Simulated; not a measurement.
## A computed series for IrO2: element substitutions

Take IrO2 in the rutile structure (space group P4_2/mnm, No. 136; a = 4.529 Å, c = 3.180 Å) as the base.

Each row replaces one element on all its sites; cell and atoms are relaxed.

Level of theory: PBE (PAW, no SOC), earlier PAW set.

```
variant  c/a ratio  volume per atom
-------  ---------  ---------------
base         0.702         10.87 Å³
O → Se       0.693         21.21 Å³
O → Cl       0.665         20.06 Å³
Ir → Os      0.711         10.87 Å³
```

Whether these cells are dynamically stable was not tested. As relaxed here, IrSe2 is a hypothetical phase, not in the database extracts checked. For IrCl2 in this form, whether it has been made was not checked. No Hubbard U is applied, and correlation can decide whether such a compound is a metal. All final runs are without spin polarisation. IrSe2 and IrCl2 have a high density of states at the Fermi level and may be magnetic at this level.
